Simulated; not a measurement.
Consider HgI2 in the 2H-MoS2 type structure (space group P6_3/mmc, No. 194; a = 4.0712 Å, c = 13.5592 Å; a hypothetical phase, not in the database extracts checked; layered, stacked along the Cartesian z axis).

The change: full substitution I → F, then cell and atoms are relaxed.

Levels (PAW, earlier PAW set): PBEsol-D3(BJ) (420 eV, spin-orbit coupling left out); r2SCAN (500 eV, no spin-orbit coupling); HSE06 (420 eV, spin-orbit coupling left out); PBEsol+SOC (420 eV, noncollinear with spin-orbit coupling).

At the geometry relaxed with PBEsol-D3(BJ), these levels gave the following band gaps, in shuffled order: (a) 0.47 eV, (b) 0.97 eV, (c) 2.25 eV, (d) 0.35 eV.

### Question
Match each gap to its level.

### Answer
(a) PBEsol-D3(BJ); (b) r2SCAN; (c) HSE06; (d) PBEsol+SOC.

Single points use the geometry relaxed with PBEsol-D3(BJ). The hybrid gap comes from the SCF mesh plus the semilocal run's edge points and a few special points and is an upper bound. Differences between runs with and without spin-orbit coupling are approximate. With Hg present, leaving out spin-orbit coupling can change the band edges. Stability against distortions was not tested. As relaxed here, HgF2 is a hypothetical phase, not in the database extracts checked. The runs without spin-orbit coupling are not spin-polarised. HgF2 changed shape or symmetry markedly on relaxing and may have left the parent's structure type.
